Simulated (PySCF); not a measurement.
Refining one setting for TiN (Fm-3m, 2 atoms in the cell)

```xyz
2
Lattice="0.0000 2.1206 2.1206 2.1206 0.0000 2.1206 2.1206 2.1206 0.0000" Properties=species:S:1:pos:R:3 pbc="T T T"
Ti     0.0000     0.0000     0.0000
N      2.1206     2.1206     2.1206
```

Method: PBESOL, Gaussian basis gth-dzvp-molopt-sr, GTH pseudopotentials gth-pbe, FFT density fitting with multigrid (PySCF).

The starting cell comes from a database of computed structures (which also holds hypothetical and non-ambient phases and stackings), without a prior relaxation at this level. Spin polarisation is off; with an odd number of electrons in the cell that forces a metal, and a magnetic state may lie lower. Values carry the incompleteness of an atom-centred basis. The mesh is very coarse (it stands for a supercell whose shortest vector is 6 Å): a converged loop gives no converged values here.

Held fixed: cell.basis = gth-dzvp-molopt-sr; cell.pseudo = gth-pbe; make_kpts mesh = 2 2 2; mf.xc = PBESOL; smearing.sigma = 0.00999582 Ha; smearing.method = gauss; cell.precision = 1e-06; solver class = KRKS; density fitting = multigrid_numint; mf.conv_tol = 1e-08 Ha; mf.max_cycle = 80; mf.diis_start_cycle = 3; mf.damp = 0.5.

ΔF is the free energy per atom less that of the last row (350 Ha).

The series runs over cell.ke_cutoff = 80 Ha; 100 Ha; 120 Ha; 140 Ha; 160 Ha; 180 Ha; 200 Ha; 230 Ha; 260 Ha; 300 Ha; 350 Ha.

### Question
From which setting on does the energy stay within 2 meV/atom of the last one?

### Answer
From cell.ke_cutoff = 120 Ha on; the one before it is off by 3.4 meV/atom.

| cell.ke_cutoff | ΔF (meV/atom) | iterations |
|---|---|---|
| 80 Ha | 8.5 | 13 |
| 100 Ha | 3.4 | 14 |
| 120 Ha | 0.71 | 15 |
| 140 Ha | 0.09 | 14 |
| 160 Ha | 0.25 | 14 |
| 180 Ha | 0.29 | 14 |
| 200 Ha | 0.21 | 14 |
| 230 Ha | 0.12 | 14 |
| 260 Ha | 0.05 | 14 |
| 300 Ha | -0.01 | 14 |
| 350 Ha | 0.00 | 14 |
